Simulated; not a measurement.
Defect: H vacancy in CsCaH3 (Pm-3m), charge state +1. These are PBE, PAW (plane waves to 420 eV) values and carry that method's errors.

Settings: 40 host sites, the relaxed PBE lattice, a 2×2×2 k-point mesh shifted by half a step, smearing 0.01 eV, spin-restricted, no image-charge correction. Energies are static. Spin-orbit coupling is left out. The charge state is imposed; whether it is stable for some Fermi level was not computed. Forms of the defect that were not tried may lie lower.

Image 4 of the converged band (one H atom jumps into the vacancy from a nearby H site), 0.30 eV above the start, with the true forces in eV/Å:

```xyz
39
Lattice="9.242 0.000 0.000 0.000 9.242 0.000 0.000 0.000 9.242" Properties=species:S:1:pos:R:3:forces:R:3 pbc="T T T"
Cs    -0.018     0.017    -0.070    0.0023    0.0004    0.0045
Cs    -0.021     0.016     4.700    0.0102    0.0022   -0.0023
Cs    -0.028     4.565    -0.047    0.0222    0.0017    0.0034
Cs    -0.032     4.572     4.681    0.0263   -0.0068   -0.0064
Cs     4.662     0.053    -0.115    0.0196    0.0064   -0.0266
Cs     4.665     0.053     4.748    0.0146    0.0068    0.0249
Cs     4.623     4.564    -0.079    0.0035   -0.0154   -0.0010
Cs     4.620     4.566     4.708    0.0065   -0.0171    0.0027
Ca     2.403     2.326     2.315   -0.0117   -0.0565    0.0007
Ca     2.295     2.290     6.935   -0.0005   -0.0009    0.0015
Ca     2.145     6.802     2.313   -0.0151    0.0309    0.0029
Ca     2.285     6.903     6.936    0.0080   -0.0025   -0.0019
Ca     6.939     2.321     2.317    0.0000   -0.0167   -0.0056
Ca     6.940     2.316     6.936   -0.0005   -0.0066    0.0072
Ca     7.096     6.987     2.316    0.0289   -0.0434   -0.0023
Ca     6.904     6.922     6.938    0.0171   -0.0045    0.0036
H      2.279    -0.020     6.930    0.0052   -0.0002    0.0041
H      2.424     4.592     2.307    0.0174   -0.0275    0.0049
H      2.281     4.592     6.936   -0.0003   -0.0081    0.0011
H      6.932    -0.003     2.318   -0.0198   -0.0104    0.0007
H      6.986    -0.005     6.936    0.0017    0.0001   -0.0007
H      6.836     4.703     2.314    0.0226   -0.0018    0.0016
H      6.934     4.620     6.937    0.0047    0.0032    0.0008
H      0.066     2.228     2.315    0.0150    0.0061    0.0015
H     -0.005     2.315     6.942    0.0080   -0.0024   -0.0051
H     -0.004     7.025     2.314    0.0267   -0.0110    0.0012
H     -0.032     6.915     6.942   -0.0030   -0.0070   -0.0048
H      4.653     2.360     2.319    0.0120   -0.0011   -0.0013
H      4.615     2.355     6.936    0.0041   -0.0128   -0.0004
H      3.282     8.661     2.320   -0.2720    0.2209   -0.0050
H      4.601     6.908     6.938    0.0033    0.0037   -0.0013
H      2.302     2.238     0.026    0.0118   -0.0022    0.0003
H      2.300     2.243     4.603    0.0122   -0.0043    0.0005
H      2.269     6.853     0.028    0.0178   -0.0133   -0.0011
H      2.269     6.844     4.599    0.0158   -0.0096    0.0045
H      6.947     2.326     0.005    0.0039   -0.0026    0.0007
H      6.950     2.331     4.628    0.0029   -0.0076   -0.0041
H      6.836     6.934     0.051   -0.0093    0.0011    0.0073
H      6.842     6.926     4.584   -0.0121    0.0088   -0.0107
```
